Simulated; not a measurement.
GaSb (F-43m) (unnamed code without spin-orbit coupling). The PBE cell:

```
GaSb
1.0
    0.00000     3.10752     3.10752
    3.10752     0.00000     3.10752
    3.10752     3.10752     0.00000
Ga Sb
1 1
Direct
  0.00000   0.00000   0.00000
  0.75000   0.75000   0.75000
```

**Question.** PBE resolves no band gap here. What does HSE06 give on the smaller cell relaxed with PBEsol (3.056 Å in place of 3.108 Å in the lattice vectors)?

**Answer.** HSE06: band gap 0.85 eV, electron mass 0.048 mₑ (cell relaxed with PBEsol). If the better level is right, the cheaper fails in kind, and carrier masses and densities can't be taken from it.

The comparison is between levels of theory, not with measurement, and the cells differ too: the smaller cell itself widens GaSb's direct gap, so not all of the opening is due to the functional. Without spin-orbit coupling the gaps of crystals with these elements can be far off.
